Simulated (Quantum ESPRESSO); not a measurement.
**Several settings converged on BN (P6_3mc, 4 atoms in the cell)**

```
BN
1.0
    1.26862    -2.19732     0.00000
    1.26862     2.19732     0.00000
    0.00000     0.00000     4.19890
B N
2 2
Direct
  0.66667   0.33333   0.50000
  0.33333   0.66667   0.00000
  0.66667   0.33333   0.87500
  0.33333   0.66667   0.37500
```

Base method: PBE, PseudoDojo standard norm-conserving (PBE) pseudopotentials (plane waves; Quantum ESPRESSO).

Base settings: ecutwfc = 85 Ry; occupations = smearing; smearing = fd; degauss = 0.0036749 Ry; potentials = {B: B.upf, N: N.upf}; K_POINTS = automatic 11 11 6 0 0 0; conv_thr = 1e-08 Ry.

Core times come from one kind of shared machine, to one figure; runs under 30 s give none.

**Zone-centre phonons against the cutoff**

In this ladder: occupations = fixed; smearing = default; degauss = default; nbnd = 16; ph.x.tr2_ph = 1e-14; ph.x.fildyn = dyn.G; ph.x.epsil = true; dynmat.x.fildyn = dyn.G; dynmat.x.asr = crystal.

The mesh stays at the base's, so the ladder's end is converged at best in this setting alone.

Frequencies are those of the unrelaxed cell, without the LO-TO term of polar crystals.

Only quantities that move along the ladder and can be compared are tabulated.

| ecutwfc | highest zone-centre frequency (cm⁻¹) | lowest optical frequency (cm⁻¹) | largest Born charge (mean of the diagonal) (e) | mean ε∞ | core time / last (rough) |
|---|---|---|---|---|---|
| 42 Ry | 1135.8 | 466.0 | 1.860 | 4.572 | 0.2 |
| 59 Ry | 1123.1 | 474.5 | 1.872 | 4.544 | 0.5 |
| 72 Ry | 1125.6 | 475.7 | 1.871 | 4.540 | 0.6 |
| 85 Ry | 1125.4 | 475.5 | 1.871 | 4.541 | 1 |

Coarsest ecutwfc that holds the highest zone-centre frequency within 1 cm⁻¹ of the last step, with all finer ones: 72 Ry; the step before is off by 2.3 cm⁻¹.

Coarsest ecutwfc that holds the lowest optical frequency within 2 cm⁻¹ of the last step, with all finer ones: 59 Ry; the step before is off by 9.5 cm⁻¹.

Coarsest ecutwfc that holds the largest Born charge (mean of the diagonal) within 0.005 e of the last step, with all finer ones: 59 Ry; the step before is off by 0.011 e.

**The dielectric constant against the mesh**

In this ladder: occupations = fixed; smearing = default; degauss = default; nbnd = 16; ph.x.tr2_ph = 1e-14; ph.x.trans = false; ph.x.epsil = true; ph.x.zeu = true.

Only quantities that move along the ladder and can be compared are tabulated.

```csv
K_POINTS,largest Born charge (mean of the diagonal) (e),mean ε∞
automatic 4 4 2 0 0 0,1.943,4.853
automatic 5 5 3 0 0 0,1.896,4.686
automatic 6 6 3 0 0 0,1.881,4.608
automatic 14 14 8 0 0 0,1.871,4.540
```

Coarsest K_POINTS that holds the largest Born charge (mean of the diagonal) within 0.05 e of the last step, with all finer ones: automatic 5 5 3 0 0 0; the step before is off by 0.072 e.

State of the mean ε∞ at the end of the ladder: settled. It falls with each finer mesh, but the 11 11 6 mesh of the cutoff ladder (85 Ry) already gives 4.541, against 4.540 at the last step here.

The 6 6 3 mesh already holds the dielectric constant within 2 % of the last step; 5 5 3 does not.

On the base run: the starting cell has typed, rounded lattice constants, without a prior relaxation at this level. Its lattice was rescaled by up to half a per cent. In the base run, with a pressure of about 7 GPa the cell is away from its equilibrium volume at this level. A gap is left out here, as mesh or smearing make it unsure.
